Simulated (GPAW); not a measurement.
Worked example: self-consistent single point of WSi2 (I4mm, 3 atoms in the cell) in GPAW.

Level of theory: PBE, GPAW PAW datasets PBE (gpaw-data 1.0.1) (plane waves; GPAW).

```
CELL_PARAMETERS angstrom
     -1.60018     1.60018     3.90326
      1.60018    -1.60018     3.90326
      1.60018     1.60018    -3.90326
ATOMIC_POSITIONS crystal
  Si 0.67141 0.67141 0.00000
  Si 0.33500 0.33500 0.00000
  W  0.00000 0.00000 0.00000
```

Reference input (self-consistent single point, DFT PBE, plane waves, GPAW PAW datasets PBE (gpaw-data 1.0.1)): mode = pw; ecut = 550 eV; xc = PBE; kpts = 7 7 7; mesh shift (steps) = 0 0 0; occupations.name = methfessel-paxton; occupations.width = 0.1 eV; occupations.order = 0; nbands = -11; symmetry.symmorphic = false; symmetry.tolerance = 0.0005; maxiter = 150. This run's input differs from it in these lines:

```diff
@@ -15,3 +15,3 @@
             xc='PBE',
-            kpts=(7, 7, 7),
+            kpts=(9, 9, 9),
             occupations={'name': 'methfessel-paxton', 'width': 0.1, 'order': 0},
```

Output, abridged:

```
     iter     time        total  log10-change:
                         energy   eigst   dens
iter:   1 --:--:--   -23.359775
iter:   2 --:--:--   -23.373496   -1.61  -1.19
iter:   3 --:--:--   -23.521327   -1.56  -1.21
iter:   4 --:--:--   -23.484351   -4.10  -1.62
iter:   5 --:--:--   -23.353465   -2.52  -1.67
iter:   6 --:--:--   -23.342063   -3.37  -2.19
iter:   7 --:--:--   -23.337899   -3.95  -2.31
iter:   8 --:--:--   -23.337935c  -5.60  -2.71
iter:   9 --:--:--   -23.337102c  -4.39  -2.78
iter:  10 --:--:--   -23.337101c  -5.83  -3.45
iter:  11 --:--:--   -23.337094c  -7.56c -3.56
iter:  12 --:--:--   -23.337087c  -6.78  -3.65
iter:  13 --:--:--   -23.337086c  -7.98c -3.77
iter:  14 --:--:--   -23.337084c  -7.04  -3.80
iter:  15 --:--:--   -23.337084c  -7.27  -3.98
iter:  16 --:--:--   -23.337084c  -8.77c -4.29c
Converged after 16 iterations.

Dipole moment: (0.000000, -0.000000, 0.158881) |e|*Ang

Energy contributions relative to reference atoms: (reference = -454544.360156)

Kinetic:        +23.804417
Potential:      -19.344772
External:        +0.000000
XC:             -27.715846
Entropy (-ST):   -0.002174
Local:           -0.079797
SIC:             +0.000000
--------------------------
Free energy:    -23.338171
Extrapolated:   -23.337084

Showing only first 2 kpts
 Kpt  Band  Eigenvalues  Occupancy
  0     9      9.94283    2.00000
  0    10     13.57897    0.00000
  0    11     15.59460    0.00000
  0    12     15.65646    0.00000

  1     9     10.81146    2.00000
  1    10     11.97139    2.00000
  1    11     15.29996    0.00000
  1    12     16.39894    0.00000

Fermi level: 12.86122

No gap
No difference between direct/indirect transitions
Energy (eV): -23.337084

Forces in eV/Ang:
  0 Si    0.00000    0.00000   -0.59697
  1 Si    0.00000    0.00000    0.18803
  2 W     0.00000   -0.00000    0.40884

Stress tensor:
    -0.039119     0.000000     0.000000
     0.000000    -0.039119     0.000000
     0.000000     0.000000    -0.042517
Stress (GPa, Voigt): [-6.2676 -6.2676 -6.812   0.      0.      0.    ]
```

The run converged in 16 iterations. GPAW prints stress with tension positive. Against the reference run the free energy hardly moves (within 1 meV/atom), the pressure moves little (6.42 to 6.45 GPa) and the largest force goes from 0.620 to 0.597 eV/Å.

The starting cell has typed, rounded lattice constants, without a prior relaxation at this level. Its lattice was rescaled by up to half a per cent. One atom was moved a little off its site on purpose. Spin polarisation is off. With a pressure of about 6 GPa the cell is away from its equilibrium volume at this level.

Cost on one core of a shared machine: roughly 50 s.
